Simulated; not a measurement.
Starting geometry of a relaxation of a model of amorphous zirconia (Zr₂₀O₄₀), as a machine-learned potential (CHGNet) left it. It is a model cell: composition and starting density were chosen by hand, and all elements were melted together.

```
ZrO2
1.0
    8.95743     0.00000     0.00000
    0.00000     8.95743     0.00000
    0.00000     0.00000     8.95743
Zr O
20 40
Direct
  0.94489   0.45300   0.87559
  0.02839   0.19219   0.55066
  0.15282   0.97934   0.27488
  0.43013   0.32923   0.40000
  0.96789   0.81907   0.67648
  0.12098   0.57802   0.26857
  0.22287   0.21944   0.95811
  0.54682   0.06532   0.05403
  0.51513   0.70763   0.38700
  0.42181   0.51233   0.04033
  0.56143   0.30834   0.75355
  0.35542   0.99221   0.58465
  0.84685   0.50010   0.50388
  0.79791   0.74481   0.13852
  0.25974   0.83953   0.92205
  0.61167   0.74465   0.77572
  0.86755   0.07469   0.90075
  0.70833   0.04736   0.44316
  0.91128   0.28397   0.21618
  0.22334   0.55094   0.64917
  0.50093   0.85570   0.94852
  0.80872   0.27363   0.44278
  0.56153   0.87301   0.57763
  0.03044   0.41780   0.64441
  0.57289   0.15957   0.27386
  0.79686   0.85551   0.84153
  0.46531   0.27811   0.97352
  0.76567   0.39044   0.71990
  0.23907   0.43510   0.87691
  0.70232   0.83996   0.33638
  0.64212   0.11076   0.84551
  0.05073   0.65962   0.50192
  0.31757   0.06881   0.80034
  0.85671   0.04679   0.63446
  0.80944   0.28606   0.01123
  0.56659   0.64201   0.17270
  0.59577   0.49938   0.45714
  0.05987   0.93190   0.87789
  0.07109   0.65700   0.80779
  0.32370   0.37714   0.19756
  0.52403   0.53852   0.83281
  0.12086   0.96242   0.56495
  0.26449   0.67317   0.08611
  0.31380   0.56366   0.41661
  0.53286   0.16122   0.55817
  0.79583   0.60640   0.96132
  0.94852   0.07285   0.35183
  0.33297   0.76238   0.71099
  0.05950   0.13738   0.10855
  0.34077   0.86850   0.37290
  0.02655   0.79597   0.20731
  0.86318   0.55646   0.27612
  0.03515   0.21796   0.81580
  0.36668   0.36945   0.62345
  0.78232   0.68570   0.61977
  0.76297   0.98413   0.09479
  0.05771   0.37455   0.37600
  0.04623   0.43723   0.09005
  0.25262   0.15673   0.43239
  0.30884   0.01732   0.09410
```

These are PBE, scalar-relativistic without spin-orbit coupling (plane waves to 420 eV, PAW) values and carry that method's errors. Sampling: the zone centre alone; Fermi-Dirac width 0.02 eV; no spin polarisation. The cell may change its volume, not its shape.

Neighbours within Zr-Zr 3.41 Å, Zr-O 2.76 Å, O-O 1.58 Å count as bonded. Two cations that share two anions don't count as bonded, nor two that share one unless they lie closer than Zr-Zr 3.32 Å.

What does the relaxation do?

The energy falls by 5 meV/atom in 9 steps, and the largest force component goes from 0.57 to 0.014 eV/Å. Self-consistency was reached. The volume changes by -0.6 %, to 714.1 Å³ (the energy change holds a step of up to some meV/atom where a fresh plane-wave basis is taken at the new cell). Stress components of up to 3.4 GPa stay. Mean coordination at one set of cut-offs (metal atoms count anions alone where O, N, F or Cl are present): Zr 7.00 to 6.90, O 3.50 to 3.45.

How do the atoms move (Å, apart from the cell's own change and a common shift)?


```json
[
 {"atom": "O48", "dx": "-0.36", "dy": "0.07", "dz": "-0.05"},
 {"atom": "O23", "dx": "-0.11", "dy": "-0.20", "dz": "0.09"},
 {"atom": "Zr16", "dx": "0.21", "dy": "-0.10", "dz": "0.08"},
 {"atom": "O41", "dx": "-0.15", "dy": "0.03", "dz": "-0.06"},
 {"atom": "O26", "dx": "0.13", "dy": "0.02", "dz": "-0.08"},
 {"atom": "O58", "dx": "-0.08", "dy": "0.12", "dz": "0.04"},
 {"atom": "O46", "dx": "-0.14", "dy": "0.04", "dz": "0.01"},
 {"atom": "O39", "dx": "-0.12", "dy": "-0.07", "dz": "0.04"},
 {"atom": "Zr5", "dx": "0.14", "dy": "-0.02", "dz": "-0.02"},
 {"atom": "O28", "dx": "-0.08", "dy": "0.09", "dz": "0.05"},
 {"atom": "O21", "dx": "0.03", "dy": "-0.04", "dz": "-0.11"},
 {"atom": "O49", "dx": "0.09", "dy": "0.07", "dz": "0.04"},
 {"atom": "O38", "dx": "0.10", "dy": "0.07", "dz": "0.02"},
 {"atom": "O55", "dx": "0.08", "dy": "0.06", "dz": "-0.06"},
 {"atom": "O33", "dx": "0.04", "dy": "0.05", "dz": "-0.09"},
 {"atom": "Zr7", "dx": "-0.01", "dy": "-0.06", "dz": "-0.09"},
 {"atom": "O52", "dx": "-0.03", "dy": "0.07", "dz": "0.07"},
 {"atom": "O42", "dx": "-0.01", "dy": "0.04", "dz": "-0.09"},
 {"atom": "O40", "dx": "0.03", "dy": "0.09", "dz": "0.04"},
 {"atom": "Zr14", "dx": "0.00", "dy": "-0.02", "dz": "0.10"},
 {"atom": "O30", "dx": "-0.07", "dy": "0.07", "dz": "0.00"},
 {"atom": "Zr20", "dx": "-0.02", "dy": "-0.06", "dz": "0.07"},
 {"atom": "O44", "dx": "0.04", "dy": "-0.01", "dz": "0.08"},
 {"atom": "Zr1", "dx": "-0.07", "dy": "0.01", "dz": "0.05"},
 {"atom": "O54", "dx": "-0.05", "dy": "-0.07", "dz": "0.00"},
 {"atom": "Zr12", "dx": "-0.01", "dy": "-0.08", "dz": "0.00"},
 {"atom": "O25", "dx": "0.04", "dy": "0.04", "dz": "-0.04"},
 {"atom": "O29", "dx": "-0.05", "dy": "-0.04", "dz": "0.02"},
 {"atom": "O45", "dx": "0.05", "dy": "-0.05", "dz": "-0.01"},
 {"atom": "O60", "dx": "0.05", "dy": "-0.01", "dz": "-0.04"},
 {"atom": "Zr9", "dx": "-0.02", "dy": "-0.04", "dz": "0.05"},
 {"atom": "O56", "dx": "0.00", "dy": "-0.04", "dz": "-0.05"},
 {"atom": "O50", "dx": "-0.02", "dy": "-0.05", "dz": "-0.04"},
 {"atom": "O36", "dx": "-0.01", "dy": "-0.04", "dz": "0.05"},
 {"atom": "Zr18", "dx": "0.04", "dy": "0.05", "dz": "-0.02"},
 {"atom": "Zr6", "dx": "0.05", "dy": "0.00", "dz": "0.04"},
 {"atom": "O59", "dx": "0.04", "dy": "-0.02", "dz": "-0.05"},
 {"atom": "O32", "dx": "0.06", "dy": "-0.02", "dz": "0.01"},
 {"atom": "O37", "dx": "0.01", "dy": "-0.04", "dz": "0.04"},
 {"atom": "O34", "dx": "0.02", "dy": "0.01", "dz": "-0.05"},
 {"atom": "Zr3", "dx": "0.02", "dy": "0.05", "dz": "0.01"},
 {"atom": "O47", "dx": "-0.01", "dy": "0.02", "dz": "-0.04"},
 {"atom": "O24", "dx": "-0.04", "dy": "-0.02", "dz": "0.03"},
 {"atom": "O35", "dx": "0.02", "dy": "-0.02", "dz": "0.04"},
 {"atom": "Zr11", "dx": "-0.04", "dy": "-0.01", "dz": "-0.01"},
 {"atom": "O57", "dx": "0.04", "dy": "0.01", "dz": "0.01"},
 {"atom": "Zr17", "dx": "0.01", "dy": "-0.02", "dz": "-0.04"},
 {"atom": "O51", "dx": "0.03", "dy": "0.02", "dz": "0.02"},
 {"atom": "Zr8", "dx": "0.03", "dy": "0.01", "dz": "-0.02"},
 {"atom": "Zr19", "dx": "0.03", "dy": "0.03", "dz": "-0.01"},
 {"atom": "O53", "dx": "-0.04", "dy": "0.00", "dz": "0.00"},
 {"atom": "Zr15", "dx": "0.02", "dy": "-0.02", "dz": "0.02"},
 {"atom": "O31", "dx": "0.03", "dy": "0.02", "dz": "0.00"},
 {"atom": "O22", "dx": "0.02", "dy": "0.03", "dz": "0.00"},
 {"atom": "Zr13", "dx": "0.02", "dy": "0.01", "dz": "0.02"},
 {"atom": "Zr2", "dx": "0.02", "dy": "0.01", "dz": "-0.02"},
 {"atom": "O43", "dx": "0.01", "dy": "-0.02", "dz": "-0.01"},
 {"atom": "O27", "dx": "-0.02", "dy": "0.00", "dz": "-0.01"},
 {"atom": "Zr10", "dx": "0.02", "dy": "0.00", "dz": "0.00"},
 {"atom": "Zr4", "dx": "-0.01", "dy": "0.00", "dz": "0.01"}
]
```
